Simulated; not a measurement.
# ScCo: thickness series

Base system: ScCo in the CsCl type structure (space group Pm-3m, No. 221; non-magnetic).

```xyz
2
Lattice="3.0716 0.0000 0.0000 0.0000 3.0716 0.0000 0.0000 0.0000 3.0716" Properties=species:S:1:pos:R:3 pbc="T T T"
Sc     1.5358     1.5358     1.5358
Co     0.0000     0.0000     0.0000
```

Cartesian axes are those of the cell as printed.

Free-standing slabs (2 atom(s) a layer) normal to [110] with 15 Å of vacuum; in-plane cell held at bulk.

All numbers come from PBEsol, no SOC.

Notes on the quantities. excess energy per area of both faces: slab less bulk energy over the cell's area: twice a surface energy; uncertain by up to 0.2 J/m².

| case | shortest interatomic distance | excess energy per area of both faces | thickness between the outermost nuclei |
|---|---|---|---|
| base | 5.027 bohr | – | – |
| 1 layer | 5.027 bohr | – | – |
| 2 layers | 4.618 bohr | 3.47 J/m² | 2.43 Å |
| 3 layers | [?] | 4.0 J/m² | 4.42 Å |
| 4 layers | 4.737 bohr | 3.9 J/m² | 6.62 Å |
| 5 layers | 4.727 bohr | 4.0 J/m² | 8.79 Å |
| 6 layers | 4.714 bohr | 3.9 J/m² | 10.96 Å |
| 7 layers | 4.714 bohr | 3.9 J/m² | 13.12 Å |

Problem. What belongs in the blanks?

Solution. 
- 3 layers, shortest interatomic distance: 4.765 bohr

The excess energy carries the mismatch between the slab's and the bulk's meshes. Whether these cells are dynamically stable was not tested. Starting moments died away, wholly or in part, for the base; another magnetic solution may exist. All final runs are without spin polarisation.
